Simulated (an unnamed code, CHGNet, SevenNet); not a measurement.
# Hf2Si (I4/mcm, No. 140, 6 atoms in the cell; start mp-9938): c axis length by level of theory

No measured value is used here.

**Question.** Put these levels in order of the c axis length that they give for Hf2Si (I4/mcm, No. 140, 6 atoms in the cell; start mp-9938), smallest first: CHGNet-r²SCAN, LDA (unnamed code), PBE-D3(BJ) (unnamed code), SevenNet-0.

**Answer.** LDA (5.104 Å), PBE-D3(BJ) (5.143 Å), SevenNet-0 (5.204 Å), CHGNet-r²SCAN (5.536 Å)

Density-functional levels without +SOC have no spin–orbit coupling. LDA, SevenNet-0, CHGNet-r²SCAN, PBE-D3(BJ): the relaxation could not lower the start's symmetry, so the cell can be a saddle point above a distorted one. The unnamed code's density-functional and Hartree–Fock values are scalar-relativistic unless marked +SOC, with PAW data made under PBE.

Machine-learned potentials (CHGNet-r²SCAN, SevenNet-0) are trained on DFT data: a solid inside that data is no test of them.

A start named mp-… is a Materials Project structure, which need not be a measured phase.
